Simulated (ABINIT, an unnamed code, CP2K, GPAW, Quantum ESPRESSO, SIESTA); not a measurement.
Code comparison for YN (Fm-3m, 2 atoms in the cell)

Self-consistent single point, at a second geometry (lattice scaled by 0.98). First geometry:

```
CELL_PARAMETERS angstrom
      0.00000     2.49170     2.49170
      2.49170     0.00000     2.49170
      2.49170     2.49170     0.00000
ATOMIC_POSITIONS crystal
  Y  0.00000 0.00000 0.00000
  N  0.50000 0.50000 0.50000
```

Shared settings, as the unnamed code writes them: kpoints.mp_grid.grid = 6 6 6; scf.occupations.method = gaussian; scf.occupations.width = 0.272 eV. Potentials and cutoffs stand in the table.

```tsv
code	model	ΔF from the first geometry (meV/atom)	pressure (GPa)	cutoff
CP2K	PBE, GPW, DZVP-MOLOPT-SR-GTH basis, GTH-PBE potentials (GTH_POTENTIALS)	-11.5	2.86	grid 500 Ry
Quantum ESPRESSO	PBE, PseudoDojo standard norm-conserving (PBE) pseudopotentials	-14.0	2.28	85 Ry
SIESTA	GGA PBE, numerical atomic orbitals DZP, PseudoDojo PBE standard norm-conserving potentials (rewritten from UPF to PSML)	-5.9	3.95	grid 350 Ry
ABINIT	PBE, norm-conserving pseudopotentials (PseudoDojo nc-sr-05 PBE standard)	-14.0	2.28	42 Ha
unnamed code	PBE, default PAW files	-13.9	2.03	default
GPAW	PBE, GPAW PAW datasets PBE (gpaw-data 1.0.1)	-17.7	–	950 eV
```

A dash marks a value that a program does not give, or that is left out as unsure.

The spread over the programs that give each value: ΔF from the first geometry within 11.8 meV/atom; pressure within 1.92 GPa.

CP2K and SIESTA use small atom-centred bases, whose incompleteness enters pressures, forces and empty levels differently from a plane-wave cutoff. The unnamed code's pressure is given at a fixed set of plane waves, as the other plane-wave codes print theirs; with its correction for the finite basis it is 2.31 GPa (the shift of 0.28 GPa shows how far the cutoff is from converged). The pressure of GPAW is left out: its cutoff lies under the one at which its stress was checked. In the pressure, SIESTA (by 1.67) lies more than 1 GPa from the median of the plane-wave programs.

The starting cell comes from a database of computed structures (which also holds hypothetical and non-ambient phases and stackings), without a prior relaxation at this level. Its lattice was rescaled by a random factor within 2.5 % of one. For this run, on top of that: lattice scaled by 0.98.

Left out of this page: Elk and FLEUR (not drawn, or without a comparable value).

Keys are those of the unnamed code.
